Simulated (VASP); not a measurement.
# RbCl: band gap against strain

RbCl (rock salt, Fm-3m, 35.049 Å³/atom and stress up to 0.01 GPa in the relaxed cell, cube axes along x, y and z) under an equal strain ε along all three axes. PBEsol in VASP (plane waves, PAW), 480 eV, 8×8×8 Γ-centred mesh, Gaussian smearing 0.05 eV; ions are relaxed, or left where forces stay under 0.02 eV/Å, within the symmetry of each cell. Gaps are the smallest on the run's k-mesh, which can miss an edge that lies off it, without spin-orbit coupling; in all rows the valence edge lies at Γ and the conduction edge at Γ.

Here s stands for strain and Eg for gap.

| strain (%) | gap (eV) |
|---|---|
| -3.00 | ? |
| -1.50 | 5.028 |
| -1.00 | 4.981 |
| -0.50 | 4.935 |
| 0.00 | 4.891 |
| 0.50 | 4.847 |
| 1.00 | 4.806 |
| 1.50 | 4.764 |

The 7 complete rows are fitted with a straight line, Eg against s. Means: s 0, Eg 4.8931. About the means, the sum of products is -0.61500 and the sum of squares of s is 7.0000; the slope is their ratio. Least squares gives Eg = 4.8931 - 0.08786·s. Residuals (row less fit): 0.0031, 0.0000, -0.0020, -0.0021, -0.0022, 0.0008, 0.0027; standard error 0.0025 (degrees of freedom: 5). Over these rows the gap moves by -8.79 ± 0.09 eV per unit strain, or -2.9 eV per unit of ln V.

Question: What does the fit predict for Eg at s = -3.00, and how far is the calculated value from it?

Answer: Eg = 4.8931 - 0.08786 × (-3.0) = 5.1567 eV. The calculation gives 5.174 eV, 0.0173 eV above the prediction (4.2 % of the range of Eg in the table). The row lies outside the fitted rows, so this is an extrapolation. From the scatter of the fitted rows alone, a prediction at this place has a standard error of 0.0039 eV, so the miss is 4.4 times that.

A polynomial of degree 2 through the 12 other runs of the series gives 5.173 there, so most of the miss is curvature that the fit leaves out. Other structures, which can take over under pressure, weren't tried. Rows are the converged runs of the series near zero and its far end, less any whose ions stayed unrelaxed beside relaxed ones; series whose fitted rows scatter by over a few per cent of the range, as at a crossing or softening among them, aren't shown in this form. Most that stay on the fit to the last digits aren't either.
